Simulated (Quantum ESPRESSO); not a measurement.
Input and output of a self-consistent single point for B₈O (Pm, 27 atoms in the cell) (Quantum ESPRESSO).

Computed with PBEsol, SSSP 1.1.2 precision (PBE) pseudopotentials (plane waves; Quantum ESPRESSO 7.5).

```xyz
27
Lattice="5.1219 0.0000 0.0000 0.0000 5.3054 0.0000 -0.3149 0.0000 7.3340" Properties=species:S:1:pos:R:3 pbc="T T T"
B      0.3751     0.0000     5.8693
B      3.1053     2.6527     2.1682
B      1.7069     1.2475     4.1008
B      1.7069     4.0579     4.1008
B      4.3505     3.9228     0.4730
B      4.3505     1.3826     0.4730
B      4.2994     0.0000     1.6020
B      1.7426     2.6527     5.1392
B      3.1872     4.1369     3.1314
B      3.1872     1.1685     3.1314
B      0.4062     1.3923     6.9045
B      0.4062     3.9130     6.9045
B      3.3665     0.0000     0.0227
B      0.7264     2.6527     3.6541
B      3.9890     0.8818     6.1128
B      3.9890     4.4236     6.1128
B      1.6167     3.5492     2.4250
B      1.6167     1.7562     2.4250
B      1.6804     0.0000     0.0388
B      4.1641     2.6527     3.6270
B      0.7568     4.4279     1.2762
B      0.7568     0.8775     1.2762
B      3.2593     1.7527     4.8585
B      3.2593     3.5526     4.8585
O      1.0484     2.6527     6.4600
O      1.0669     0.0000     4.5607
O      3.7403     2.6527     0.8636
```

Reference input (self-consistent single point, DFT, PBEsol, plane waves, GBRV 1.5 ultrasoft (PBESOL) pseudopotentials): ecutwfc = 40 Ry; ecutrho = 200 Ry; occupations = smearing; smearing = fermi-dirac; degauss = 0.0036749 Ry; potentials = {B: b_pbesol_v1.4.uspp.F.UPF, O: o_pbesol_v1.2.uspp.F.UPF}; K_POINTS = automatic 5 5 4 0 0 0; conv_thr = 1e-08 Ry; mixing_beta = 0.3. This run's input differs from it in these lines:

```diff
@@ -16,4 +16,4 @@
   ntyp = 2
-  ecutwfc = 40
-  ecutrho = 200
+  ecutwfc = 65
+  ecutrho = 520
   occupations = 'smearing'
@@ -21,2 +21,3 @@
   degauss = 0.0036749
+  input_dft = 'pbesol'
 /
@@ -27,4 +28,4 @@
 ATOMIC_SPECIES
-B     10.8100  b_pbesol_v1.4.uspp.F.UPF
-O     15.9990  o_pbesol_v1.2.uspp.F.UPF
+B     10.8100  B_pbe_v1.01.uspp.F.UPF
+O     15.9990  O.pbe-n-kjpaw_psl.0.1.UPF
 ATOMIC_POSITIONS angstrom
```

Output, abridged:

```
     Self-consistent Calculation

     iteration #  1     ecut=    65.00 Ry     beta= 0.30

     total energy              =    -279.40058313 Ry
     estimated scf accuracy    <       2.03550469 Ry

     iteration #  2     ecut=    65.00 Ry     beta= 0.30

     total energy              =    -279.21109476 Ry
     estimated scf accuracy    <       0.58765879 Ry

     iteration #  3     ecut=    65.00 Ry     beta= 0.30

     total energy              =    -279.32572748 Ry
     estimated scf accuracy    <       0.05340306 Ry

   [... 8 blocks of this kind left out ...]

     iteration # 12     ecut=    65.00 Ry     beta= 0.30

     total energy              =    -279.33843609 Ry
     estimated scf accuracy    <       0.00000001 Ry

     iteration # 13     ecut=    65.00 Ry     beta= 0.30
     End of self-consistent calculation

     the Fermi energy is     9.0087 ev

!    total energy              =    -279.33843610 Ry
     estimated scf accuracy    <          9.1E-10 Ry
     smearing contrib. (-TS)   =      -0.00000000 Ry
     internal energy E=F+TS    =    -279.33843610 Ry

     convergence has been achieved in  13 iterations

     Forces acting on atoms (cartesian axes, Ry/au):

     atom    1 type  1   force =     0.00206817    0.00000000   -0.00277610
     atom    2 type  1   force =     0.00109263    0.00000000   -0.00007825
     atom    3 type  1   force =    -0.00067596   -0.00239706    0.00133193
     atom    4 type  1   force =    -0.00067596    0.00239706    0.00133193
     atom    5 type  1   force =    -0.00042469   -0.00195844    0.00138321
   [... 18 lines left out ...]
   [... lines left out ...]

     Total force =     0.014695     Total SCF correction =     0.000040

          total   stress  (Ry/bohr**3)                   (kbar)     P=      -21.95
  -0.00013443   0.00000000   0.00002085          -19.78        0.00        3.07
   0.00000000  -0.00016587   0.00000000            0.00      -24.40        0.00
   0.00002085   0.00000000  -0.00014725            3.07        0.00      -21.66

   JOB DONE.
```

The run converged in 13 iterations. The off-diagonal (shear) stress in this output isn't reliable, because of a known fault with PAW files such as the oxygen one used here. Against the reference run the pressure goes from -1.03 to -2.19 GPa, the largest force goes from 0.156 to 0.115 eV/Å and the gap on the mesh goes from 2.264 to 2.253 eV.

The starting cell comes from a database of computed structures (which also holds hypothetical and non-ambient phases and stackings), without a prior relaxation at this level.

Cost on one core of a shared machine: roughly 7 min.
